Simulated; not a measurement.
Start of a relaxation of rock salt MgO, (110) cell, strained to NbN (held in plane at the lattice of NbN) (the substrate's cell is 0.2 % off cubic on its mesh, so the two in-plane strains differ):

```yaml
crystal:
  lattice:
    - [3.12838, 0.00000, 0.00000]
    - [0.00000, 4.41669, 0.00000]
    - [0.00000, 0.00000, 2.91229]
  atoms:
    - { symbol: Mg, position: [0.00000, 0.00000, 0.00000] }
    - { symbol: O, position: [0.00000, 0.50000, 0.00000] }
    - { symbol: Mg, position: [0.50000, 0.50000, 0.50000] }
    - { symbol: O, position: [0.50000, 0.00000, 0.50000] }
```

Level of theory: PBE (plane waves to 420 eV, PAW). Spin–orbit coupling is left out. Its k-point mesh 10×7×11, Fermi–Dirac width 0.01 eV.

Held fixed: cell quantities a, b, angles; free forces relaxed under 0.01 eV/Å.

**Question.** What does it relax into, and how much energy is released?

**Answer.** The energy falls by 0.015 eV, and the end has space group Immm, which the start had and the run cannot lower.

```yaml
crystal:
  lattice:
    - [3.12838, 0.00000, 0.00000]
    - [0.00000, 4.41669, 0.00000]
    - [0.00000, 0.00000, 2.96931]
  atoms:
    - { symbol: Mg, position: [0.00000, 0.00000, 0.00000] }
    - { symbol: O, position: [0.00000, 0.50000, 0.00000] }
    - { symbol: Mg, position: [0.50000, 0.50000, 0.50000] }
    - { symbol: O, position: [0.50000, 0.00000, 0.50000] }
```
